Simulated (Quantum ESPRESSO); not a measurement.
## Habitual settings against a tight run: KI (Fm-3m, 2 atoms in the cell)

Self-consistent single point.

```yaml
crystal:
  lattice:
    - [-3.51197, 0.00000, 3.51197]
    - [0.00000, 3.51197, 3.51197]
    - [-3.51197, 3.51197, 0.00000]
  atoms:
    - { symbol: K, position: [0.00000, 0.00000, 0.00000] }
    - { symbol: I, position: [0.50000, 0.50000, 0.50000] }
```

Computed with PBEsol, PseudoDojo standard norm-conserving (PBESOL) pseudopotentials (plane waves; Quantum ESPRESSO).

Base settings: ecutwfc = 75 Ry; occupations = smearing; smearing = gaussian; degauss = 0.000734986 Ry; potentials = {K: K.upf, I: I.upf}; K_POINTS = automatic 8 8 8 0 0 0; conv_thr = 1e-11 Ry; mixing_beta = 0.7.

Tight run (finer mesh or higher cutoff; not a proven limit): ecutwfc: 75 Ry → 105 Ry; conv_thr: 1e-11 Ry → 7.3e-11 Ry; K_POINTS: automatic 8 8 8 0 0 0 → automatic 11 11 11 0 0 0. It gave top of the valence band (on the code's own zero) 1.41 eV; gap on the k-point mesh 3.85 eV; pressure -0.10 GPa.

Quick runs, as changes from the base:
- A: the base itself
- B: ecutwfc: 75 Ry → 45 Ry; K_POINTS: automatic 8 8 8 0 0 0 → automatic 3 3 3 0 0 0; potentials: PseudoDojo standard norm-conserving (LDA) [LDA (PW92)]
- C: ecutwfc: 75 Ry → 38 Ry; K_POINTS: automatic 8 8 8 0 0 0 → automatic 4 4 4 0 0 0
- D: ecutwfc: 75 Ry → 52 Ry
- E: ecutwfc: 75 Ry → 38 Ry; conv_thr: 1e-11 Ry → 7.3e-05 Ry
- F: smearing: gaussian → fermi-dirac; degauss: 0.000734986 Ry → 0.0147 Ry; K_POINTS: automatic 8 8 8 0 0 0 → automatic 4 4 4 1 1 1
- G: tstress: true → default; K_POINTS: automatic 8 8 8 0 0 0 → automatic 3 3 3 0 0 0; input_dft: default → hse; nqx1: default → 3; nqx2: default → 3; nqx3: default → 3 [HSE06]

Dashes: energy of B, G, another energy zero; pressure of G, no comparable value; count of G, another kind of functional, whose work the count does not hold.

Gaps are read on each run's own mesh, which may miss the band edges.

† marks runs with another functional, U, potentials or spin treatment: their distance from the tight run is not a convergence error alone.

The count of work is k-points × plane waves × bands × iterations; it is no time. 

The starting cell comes from a database of computed structures (which also holds hypothetical and non-ambient phases and stackings), without a prior relaxation at this level. Its lattice was rescaled by a random factor within 2.5 % of one. Spin-orbit coupling is off.

```tsv
run	energy less tight (meV/atom)	pressure less tight (GPa)	gap on the mesh less tight (eV)	count of work / tight
A	0.3	0.00	0.000	0.31
B†	–	-2.48	-0.212	0.020
C	246.0	-3.06	0.013	0.034
D	30.0	-0.69	0.002	0.20
E	246.3	-3.08	0.013	0.050
F	0.3	0.00	0.453	0.12
G†	–	–	1.109	–
```

Among the runs at the tight run's level, the energy misses run from 0.3 to 246.3 meV/atom.
